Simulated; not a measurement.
Base system: Pt in the fcc (Cu type) structure (space group Fm-3m, No. 225; a = 3.972 Å; relaxed with 0.1 eV smearing). Axes: x, y, z lie along the cube axes.

(Cell as relaxed with PBE.)

Levels (PAW, earlier PAW set): PBE (420 eV, no SOC); r2SCAN (500 eV, no SOC).

Each level relaxes its own structure.

| base | PBE | r2SCAN |
|---|---|---|
| volume per atom | 15.66 Å³ | 15.31 Å³ |
| lattice parameter a | 7.506 bohr | 7.448 bohr |
| band gap | zero | zero |

It is then changed as follows: biaxial strain −0.94 %, plane normal [110], relaxed out of plane (Cartesian); in-plane vectors clamped, the third vector and the atoms free.

| quantity | PBE | r2SCAN |
|---|---|---|
| out-of-plane strain | +1.29 % | [?] |
| shortest interatomic distance | 5.257 bohr | [?] |
| mean in-plane stress (compression positive) | +2.4 GPa | [?] |

Problem. Given the PBE results, estimate those of r2SCAN.

Solution. 
- out-of-plane strain, r2SCAN: +1.35 %
- shortest interatomic distance, r2SCAN: 5.217 bohr
- mean in-plane stress (compression positive), r2SCAN: +2.4 GPa

PBE's out-of-plane strain lies 0.066 % below r2SCAN's; PBE's shortest interatomic distance lies 0.040 bohr above r2SCAN's (0.8 %); the two agree on the in-plane stress. Neither level is exact; r2SCAN is the comparison here, not a measurement.

Stability against distortions was not tested. The final runs are not spin-polarised.
